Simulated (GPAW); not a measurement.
**Short convergence ladders for a (111) slab of HfO2 (cut from a parent of space group no. 225; 6 atoms in the cell)**

```
CELL_PARAMETERS angstrom
      3.58133     0.00000     0.00000
      1.79066     3.10152     0.00000
      0.00000     0.00000    18.38619
ATOMIC_POSITIONS crystal
  Hf 0.66667 0.66667 0.42048
  Hf 0.00000 0.00000 0.57952
  O  0.33333 0.33333 0.38072
  O  0.00000 0.00000 0.46024
  O  0.66667 0.66667 0.53976
  O  0.33333 0.33333 0.61928
```

Base method: PBE, GPAW PAW datasets PBE (gpaw-data 1.0.1) (plane waves; GPAW).

Base settings: mode = pw; ecut = 950 eV; xc = PBE; kpts = 4 4 1; mesh shift (steps) = 0 0 0; occupations.name = fermi-dirac; occupations.width = 0.02 eV; nbands = -14; symmetry.symmorphic = false; symmetry.tolerance = 0.0005.

The count of work is k-points × plane waves × bands × iterations; it is no time. 

**The vacuum**

Moved along: nbands, convergence.bands.

The mesh stays at the base's, so the ladder's end is converged at best in this setting alone.

Only quantities that move along the ladder and can be compared are tabulated.

| vacuum between outermost atoms (Å) | free energy less the last step's (meV/atom) | largest difference of a force vector from the last step's (eV/Å) | count of work / last |
|---|---|---|---|
| 3.0 | 13.97 | 0.225 | 0.19 |
| 5.0 | -0.79 | 0.013 | 0.34 |
| 7.0 | -0.18 | 0.004 | 0.33 |
| 14.0 | -0.05 | 0.008 | 0.48 |
| 30.0 | 0.00 | 0.000 | 1.0 |

Smallest vacuum between outermost atoms (Å) that holds the free energy within 2 meV/atom of the last step, with all finer ones: 5.0, at 0.34 of the last step's count of work; the step before is off by 14 meV/atom.

Smallest vacuum between outermost atoms (Å) that holds the forces within 0.02 eV/Å of the last step, with all finer ones: 5.0, at 0.34 of the last step's count of work; the step before is off by 0.23 eV/Å.

**The k-point mesh**

Moved along: nbands, convergence.bands.

Only quantities that move along the ladder and can be compared are tabulated.

```tsv
kpts	free energy less the last step's (meV/atom)	largest difference of a force vector from the last step's (eV/Å)	count of work / last
2 2 1	84.00	0.452	0.13
4 4 1	0.21	0.008	0.22
5 5 1	0.07	0.004	0.30
7 7 1	0.00	0.006	0.70
11 11 1	0.00	0.000	1.0
```

Coarsest kpts that holds the free energy within 1 meV/atom of the last step, with all finer ones: 4 4 1, at 0.22 of the last step's count of work; the step before is off by 84 meV/atom.

Coarsest kpts that holds the forces within 0.02 eV/Å of the last step, with all finer ones: 4 4 1, at 0.22 of the last step's count of work; the step before is off by 0.45 eV/Å.

**The plane-wave cutoff**

Moved along: nbands, convergence.bands.

The mesh stays at the base's, so the ladder's end is converged at best in this setting alone.

Only quantities that move along the ladder and can be compared are tabulated.

| ecut | free energy less the last step's (meV/atom) | largest difference of a force vector from the last step's (eV/Å) | count of work / last |
|---|---|---|---|
| 475 eV | 411.95 | 0.037 | 0.12 |
| 665 eV | 17.93 | 0.004 | 0.20 |
| 950 eV | 0.66 | 0.006 | 0.30 |
| 1140 eV | 0.35 | 0.001 | 0.47 |
| 1900 eV | 0.00 | 0.000 | 1.0 |

Coarsest ecut that holds the forces within 0.01 eV/Å of the last step, with all finer ones: 665 eV, at 0.20 of the last step's count of work; the step before is off by 0.037 eV/Å.

Coarsest ecut that holds the free energy within 5 meV/atom of the last step, with all finer ones: 950 eV, at 0.30 of the last step's count of work; the step before is off by 18 meV/atom.

On the base run: the starting cell has typed, rounded lattice constants, without a prior relaxation at this level. The slab is cut from that crystal, and its faces are unrelaxed. Its lattice was rescaled by up to half a per cent. Spin polarisation is off, though cut faces can carry moments. In the base run, forces exceed 1 eV/Å.
